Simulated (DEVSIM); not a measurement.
Device: TiN/AlN/n-Ge capacitor, at 250 K.

```csv
layer (left to right),material,thickness (nm),Nd (cm⁻³)
1,AlN,7.20,-
2,Ge,4200,2e16
```

Metal gate on the left, work function 4.7 eV. Fixed charge at the semiconductor interface 0 cm⁻² (in units of +e); no interface traps.

This is a model device: material constants are rounded textbook-type values typed into the input, and sizes, dopings and lifetimes were drawn at random. Values at 300 K; Nc and Nv go as T^1.5, mobilities as T to minus their exponent, the gap by Varshni's rule with the affinity fixed.

```csv
parameter,AlN,Ge
gap (eV),6.1,0.664
affinity (eV),1.9,4
permittivity,8.5,16
Nc (cm⁻³),-,1.04e19
Nv (cm⁻³),-,6e18
Varshni α (eV/K),-,0.000477
Varshni β (K),-,235
```

DEVSIM, 1D Poisson equation in equilibrium, Boltzmann statistics, complete ionisation; no quantum confinement or tunnelling. Metal contacts follow the ideal Schottky-Mott rule: no Fermi-level pinning, no interface dipoles.

The AlN thickness was swept, all else fixed.

```tsv
AlN thickness (μm)	minimum of the low-frequency capacitance (μF/cm²)	threshold voltage (band bending 2φF) (V)	capacitance of the dielectric stack (μF/cm²)
0.0029	0.0819	0.11	2.60
0.004	0.0815	0.10	1.88
0.005	0.0808	0.09	1.51
0.0061	0.0790	0.08	1.23
0.0072	0.0778	0.07	1.05
0.0086	0.0768	0.06	0.875
```

From the first row to the last the minimum of the low-frequency capacitance goes from 0.0819 to 0.0768. From the first row to the last the threshold voltage (band bending 2φF) goes from 0.11 to 0.06.
